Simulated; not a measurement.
## How the smallest direct gap on the k points sampled of SrSnO₃ (I4/mcm, No. 140, 10 atoms in the cell; start mp-12867; a measured phase of this formula has another space group) moves with the method

No measured value is used here.

```tsv
level (code)	value (eV)
dielectric-dependent PBEsol hybrid	3.95
HSE06	3.56
PBE0	___
```

Task: Fill in the missing entries.

Result: 
- PBE0, value (eV): 4.28

Computed values are for a static lattice. Levels without +SOC have no spin–orbit coupling; where heavier elements are present it shifts gaps, mostly down, and can invert bands.  Values are at the PBEsol cell. The program's density-functional and Hartree–Fock values are scalar-relativistic unless marked +SOC, with PAW data made under PBE.

A start named mp-… is a Materials Project structure, which need not be a measured phase.
